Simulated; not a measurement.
## SnO2 under a change: uniaxial stress, 1 GPa compression along z

Base system: SnO₂ in the rutile structure (space group P4_2/mnm, No. 136; a = 4.8275 Å, c = 3.2382 Å). Axes: x, y, z lie along a, b, c of the conventional cell.

Modification: uniaxial stress, 1 GPa compression along z, with the cell and atoms free to relax against it.

Computed with PBE, PAW, 420 eV (without spin-orbit coupling). k-mesh 7×7×10 (Γ-centred); smearing 0.05 eV (Fermi–Dirac).

Volume per atom: 12.57 Å³ (base 12.58 Å³)
Space group: P4_2/mnm (No. 136) (base P4_2/mnm (No. 136))
Shortest interatomic distance: 2.086 Å (base 2.089 Å)
Energy relative to the base (free energy F): +0.2 meV/atom
Band gap: 0.71 eV (base 0.68 eV), direct at Γ in both
Strain response (xx, yy, zz): (+0.13, +0.13, −0.35) %

Stability under load was not tested beyond the relaxation.
